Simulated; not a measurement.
Surface energy of faces of hcp Co, ferromagnetic in PBE and in LDA, in the program (plane waves, PAW). Symmetric slabs relaxed with PBE from ideal cuts in 1x1 cells (the lowest computed cut and spin start of each face; real faces may reconstruct in larger cells); LDA values are single points on them, with the bulk at the same level. No spin-orbit coupling, no U.

```tsv
face	PBE (J/m²)	LDA (J/m²)
(0001)	2.14	2.74
(10-10)	2.29	?
(10-11)	2.44	3.08
(10-12)	2.55	3.21
(10-13)	2.52	3.17
(11-20)	2.49	3.18
(11-21)	2.66	3.33
(11-22)	2.62	3.29
(20-21)	2.43	3.08
```

Task: Fit a straight line y = a·x + b by least squares to the 8 complete rows (x: PBE (J/m²); y: LDA (J/m²)).

Result: the means are x̄ = 2.4813 and ȳ = 3.1350; Σ(x − x̄)² = 0.17829 and Σ(x − x̄)(y − ȳ) = 0.20315, so a = 1.139 and b = ȳ − a·x̄ = 0.308. The largest residual is 0.035.

Task: What does the line predict for the withheld row, (10-10), and what did the calculation give?

Result: the line gives 2.92; the calculation gave 2.90, a miss of -0.02, of the size of the fitted rows' scatter and rounding.

The program is a code for electronic structure.
